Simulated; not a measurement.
Output of an unnamed-code run (abridged):

```
WARN the atoms were moved onto the symmetric positions of the space group found under crystal.symmetry.tolerance 1.0e-5 (fractional …
WARN dft: RAYON_NUM_THREADS=1 ignored (pool sized by the plan → 1); use --threads N
Pseudopotentials: kind: paw
Pseudopotential: Fe, paw, valence charge 16
Pseudopotential: Ge, paw, valence charge 14
Crystal: 3 atoms, lattice volume = 39.788 Å³
Basis set: ecut = 420.4159175005146 eV, 771 PW (Γ), exchange–correlation on 60×60×36 points (8 copies of the dense FFT grid, shifted against one another)
Bands: 33, of which v1, the nominal top of the filled ones, is band 23 counted from 1 (22 counted from 0)
Symmetry: 12 space group operations
Space group: P6mm (ITA 183), of the structure as read, at distance tolerance 3.4e-5 Å
Magnetic group: BNS 183.185 (UNI 1415), of the structure as read, at distance tolerance 3.4e-5 Å
k-points: 40 of 392 (time reversal used)
PAW frozen core: Fe, regenerated for the run's functional, and the local potential with it
PAW frozen core: Ge, regenerated for the run's functional, and the local potential with it
Initial density: superposition of atomic densities (chi_scale 0.1, normalization cell)
Starting moments: Σ|m| = 8 μB on 2 of 3 sites
Initial wavefunctions: pseudopotential atomic-orbital guess
Eigensolver: davidson
Functional: x = pbesol(κ = 0.804, μ = 0.12345679012345678), c = pbesol(β = 0.046)
iter 1 solved again at ethr=1.90e-3 eV; its pass at ethr=3.10e-3 eV (dr2=8.73e-1 eV) is discarded
SCF iter   1: F=—  HF=-13149.591298 eV  |F-HF|=—  |Δ(HF+E_count)|=         —  Δρ=1.10e-1 (↑1.10e-1 ↓7.49e-2)  dr2=8.74e-1  dr2_m=2.91e0  M=5.487 μB ∫|m|=5.546 μB  β_m=0.30  ethr=1.90e-3  ⟨swp⟩=1.1  Hψ=12459  notcnv=0
Mixer restart at iter 1: flushing history
all-band conjugate gradients solve this SCF's bands
preconditioner: auto → none
SCF iter   2: F=—  HF=-13149.450941 eV  |F-HF|=—  |Δ(HF+E_count)|=   1.40e-1  Δρ=6.42e-2 (↑6.42e-2 ↓6.38e-2)  dr2=3.41e-1  dr2_m=1.41e0  M=5.426 μB ∫|m|=5.489 μB  β_m=0.59  ethr=1.90e-3  ⟨swp⟩=2.0  Hψ=3365  notcnv=0
SCF iter   3: F=—  HF=-13151.049320 eV  |F-HF|=—  |Δ(HF+E_count)|=    1.60e0  Δρ=6.47e-2 (↑6.47e-2 ↓1.78e-2)  dr2=2.01e0  dr2_m=2.34e-1  M=5.177 μB ∫|m|=5.242 μB  β_m=0.45  ethr=7.42e-4  ⟨swp⟩=3.6  Hψ=6275  notcnv=0  defer=79
SCF iter   4: F=—  HF=-13150.484001 eV  |F-HF|=—  |Δ(HF+E_count)|=   5.65e-1  Δρ=7.10e-3 (↑1.96e-3 ↓7.10e-3)  dr2=1.93e-2  dr2_m=5.72e-3  M=5.119 μB ∫|m|=5.204 μB  β_m=0.51  ethr=7.42e-4  ⟨swp⟩=3.0  Hψ=6159  notcnv=0  defer=137
SCF iter   5: F=—  HF=-13150.501663 eV  |F-HF|=—  |Δ(HF+E_count)|=   1.77e-2  Δρ=2.44e-3 (↑1.46e-3 ↓2.44e-3)  dr2=4.12e-3  dr2_m=2.78e-4  M=5.088 μB ∫|m|=5.174 μB  β_m=0.75  ethr=4.20e-5  ⟨swp⟩=2.2  Hψ=4021  notcnv=0  defer=143
SCF iter   6: F=—  HF=-13150.502082 eV  |F-HF|=—  |Δ(HF+E_count)|=   4.19e-4  Δρ=8.74e-4 (↑8.74e-4 ↓5.89e-4)  dr2=6.03e-4  dr2_m=1.05e-5  M=5.068 μB ∫|m|=5.152 μB  β_m=0.72  ethr=8.96e-6  ⟨swp⟩=2.0  Hψ=3630  notcnv=0  defer=143
SCF iter   7: F=—  HF=-13150.502104 eV  |F-HF|=—  |Δ(HF+E_count)|=   2.14e-5  Δρ=1.88e-4 (↑1.88e-4 ↓1.48e-4)  dr2=3.72e-5  dr2_m=8.89e-7  M=5.071 μB ∫|m|=5.156 μB  β_m=0.82  ethr=1.31e-6  ⟨swp⟩=2.0  Hψ=3195  notcnv=0  defer=143
SCF iter   8: F=—  HF=-13150.502113 eV  |F-HF|=—  |Δ(HF+E_count)|=   9.75e-6  Δρ=7.15e-5 (↑7.15e-5 ↓1.77e-5)  dr2=1.68e-6  dr2_m=4.26e-7  M=5.072 μB ∫|m|=5.156 μB  β_m=0.77  ethr=8.09e-8  ⟨swp⟩=2.0  Hψ=3154  notcnv=0  defer=143
SCF iter   9: F=—  HF=-13150.502113 eV  |F-HF|=—  |Δ(HF+E_count)|=   1.16e-7  Δρ=6.25e-6 (↑6.25e-6 ↓5.29e-6)  dr2=3.02e-8  dr2_m=4.46e-9  M=5.072 μB ∫|m|=5.156 μB  β_m=0.76  ethr=3.64e-9  ⟨swp⟩=2.5  Hψ=4317  notcnv=0  defer=143
SCF iter  10: F=-13150.502113 eV  HF=-13150.502113 eV  |F-HF|=2.37e-9  |Δ(HF+E_count)|=   2.37e-8  Δρ=2.07e-6 (↑1.32e-6 ↓2.07e-6)  dr2=2.94e-9  dr2_m=5.19e-10  M=5.072 μB ∫|m|=5.156 μB  ethr=6.57e-11  ⟨swp⟩=6.4  Hψ=10140  notcnv=0
SCF 1 converged in 10 iterations: F = -13150.502113 eV  dr2 = 2.94e-9
SCF converged after 10 iterations
Magnetization: 5.0719 μB (25.5359 up, 20.4641 down)
Absolute magnetization: 5.1479 μB (∫|ρ↑−ρ↓|, with the PAW one-centre terms)
Spin contamination: 0.0817 ħ² per cell (⟨S²⟩ above its minimum at these occupations)
Per-site moments (μB) at R_I (Å): [(2.4514100479360112, 0.9945722703506923), (2.4514100479360104, 0.9945722703506923), (0.02578030202321358, 1.0866689625000001)]
Free energy (F): -13150.502113 eV
Harris-Foulkes:  -13150.502113 eV  (|F-HF|=2.37e-9)
Internal energy: -13150.410245 eV  (E = F + TS)
E sigma→0 (E₀):  -13150.456179 eV
Entropy (-TS):   -0.091868 eV (-30.623 meV/atom)
Fermi energy:    16.354053 eV
--- Per-component energies (eV) ---
  E_band       = -544.276735
  E_kinetic    = 813.214257
  E_local      = -6419.570907  (includes V_loc(G=0)·N_el)
  E_nonlocal   = 868.619558
  E_hartree    = 2738.692797
  E_xc         = -307.864735
  E_vxc        = -365.862812  (∫ρ·V_xc dr)
  E_paw        = -4655.144731  (= ΣΔE_a)
  E_vpaw       = -918.068334  (= ΣTr[D̂ρ^β])
  E_aug_tail   = 0.002218  (compensation charges beyond the density's cutoff)
  E_ewald      = -6189.635042
  E_core_change = 1.276340  (= ΣΔE_core)
  E_smearing   = -0.091868  (= −TS)
  E_closure    = -0.000000  (closes the sum)
  Σ components = -13150.502113   (vs F -13150.502113, Δ=0.00e0)
--- Forces (eV/Å), atoms counted from 1 ---
  atom   1  Fe    -0.00000000    -0.00000000     0.01998838
  atom   2  Fe     0.00000000     0.00000000     0.01998838
  atom   3  Ge    -0.00000000    -0.00000000    -0.03997773
  max |Σ_I F_I| component: 9.68e-7 eV/Å
--- Stress (GPa, compression-positive) ---
       -8.238708       0.000000       0.000000
        0.000000      -8.238708       0.000000
        0.000000       0.000000      -6.446254
  P = ⅓ Tr σ = -7.6412 GPa (-76.412 kbar)
  The stress holds the Pulay correction. Without it, at fixed plane waves, as pw.x and ABINIT print it: P = -7.7098 GPa
--- Band table (eV; the first three rows and the last of 80) ---
  k-point 0 ↑: bands = ["-71.7239", "-71.6578", "-37.9877", "-37.9398", "-37.9398", "-37.9394", "-37.7078", "-37.7078", "-8.7113", "-8.4959", "-8.4959", "-8.4946", "-8.4946", "3.7596", "11.6589", "11.6589", "12.3476", "13.3397", "13.5197", [...]
  k-point 1 ↑: bands = ["-71.7217", "-71.6558", "-38.0091", "-37.9592", "-37.9374", "-37.9374", "-37.7060", "-37.7060", "-8.6717", "-8.5105", "-8.5105", "-8.4943", "-8.4943", "4.1017", "11.8424", "11.8424", "12.5223", "13.3617", "13.3617", [...]
  k-point 2 ↑: bands = ["-71.7164", "-71.6508", "-38.0606", "-38.0066", "-37.9318", "-37.9318", "-37.7017", "-37.7017", "-8.5760", "-8.5485", "-8.5485", "-8.4903", "-8.4903", "5.1204", "12.3271", "12.3271", "12.6539", "12.8925", "12.8925", [...]
  k-point 39 ↓: bands = ["-68.8682", "-68.8551", "-35.2832", "-35.2324", "-35.2199", "-35.1560", "-35.1011", "-34.9724", "-8.5868", "-8.5857", "-8.4705", "-8.4697", "-8.4256", "9.3723", "11.0282", "12.9447", "12.9933", "14.5405", "15.1358", [...]
```

The structure:

```xyz
3
Lattice="4.1761 0.0000 0.0000 -2.0881 3.6166 0.0000 0.0000 0.0000 2.6343" Properties=species:S:1:pos:R:3 pbc="T T T"
Fe     2.0881     1.2055     1.3172
Fe     0.0000     2.4111     1.3172
Ge     0.0000     0.0000     0.0500
```
Moments meant for the start (each program seeds them in its own way; μB, in the order of the atoms Fe Fe Ge): 4.0 4.0 0.0.

Question: Write an input that gives this output.

Answer: Other spellings and defaults could give the same log, and not every line can be read from it. The input that was run (DFT, PBEsol, plane waves, default PAW files made with PBE):

Unnamed-code input:
```yaml
crystal:
  lattice:
    - [4.17612100, 0.00000000, 0.00000000]
    - [-2.08806000, 3.61662600, 0.00000000]
    - [0.00000000, 0.00000000, 2.63434900]
  atoms:
    - { symbol: Fe, position: [0.66666700, 0.33333300, 0.50000000], spin: 4.0 }
    - { symbol: Fe, position: [0.33333300, 0.66666700, 0.50000000], spin: 4.0 }
    - { symbol: Ge, position: [0.00000000, 0.00000000, 0.01898000] }
basis:
  ecutwfc: 30.9 Ry
kpoints:
  mp_grid: { grid: [7, 7, 8] }
hamiltonian:
  xc: pbesol
  pseudopotentials: { kind: paw }
magnetization:
  spin_polarized: true
scf:
  occupations: { method: fermi_dirac, width: 0.0073 Ry }
output:
  forces: true
  eigenvalues: true
  stress: true
```

The starting cell comes from a database of computed structures (which also holds hypothetical and non-ambient phases and stackings), without a prior relaxation at this level. Its lattice was rescaled by up to half a per cent. One atom was moved a little off its site on purpose. The magnetic order is the one reached from the typed start; others were not searched systematically. With a pressure of about -8 GPa the cell is away from its equilibrium volume at this level. The unnamed code's pressure includes its estimate of the finite-basis (Pulay) stress.

The unnamed code is a quantum-chemistry and plane-wave program.
